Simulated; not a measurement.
Start from SrCl₂ in the fluorite structure (space group Fm-3m, No. 225).

```xyz
3
Lattice="0.0000 3.4539 3.4539 3.4539 0.0000 3.4539 3.4539 3.4539 0.0000" Properties=species:S:1:pos:R:3 pbc="T T T"
Sr     0.0000     0.0000     0.0000
Cl     1.7270     1.7270     1.7270
Cl     5.1809     5.1809     5.1809
```

Cartesian axes are those of the cell as printed.

Calculations: PBEsol, no SOC.

Perturbation: the cell is scaled by 1.0100 in all directions, atoms relaxed at fixed cell.

Task: Predict the stress tensor and what it implies for the stiffness.

Result: Stress of the strained cell less that of the base (GPa, compression positive):
```
  -1.06    0.00    0.00
   0.00   -1.06    0.00
   0.00    0.00   -1.06
```

Then B = −ΔP/(ΔV/V₀) with ΔV/V₀ = 0.0303 gives secant stiffness values (nonlinear terms included at this strain): B ≈ 35 GPa.

No phonon test of stability was made.
